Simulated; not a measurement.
Gap of an OH-capped Ge nanowire along [110], 8 atoms a period besides the caps at several levels, all on one geometry.

Levels: PBE (plane waves to 420 eV, PAW); PBE with spin-orbit coupling; r2SCAN (plane waves to 500 eV, PAW); HSE06. Unmarked values and the geometry are of the first. Mesh 1×1×8. No spin polarisation. It repeats along c; a and b span vacuum. An idealised model, cut from the bulk lattice. Symmetry and one short period hold its shape; lower forms weren't sought. Values not marked SOC lack spin–orbit coupling. HSE06 ran on a 1×1×5 mesh and at PBE's edge points.

| level | gap (eV) |
|---|---|
| PBE | 0.91 |
| PBE+SOC | 0.91 |
| r2SCAN | ___ |
| HSE06 | 1.63 |

Problem. Fill in the missing entries.

Solution. 
- r2SCAN, gap (eV): 1.17
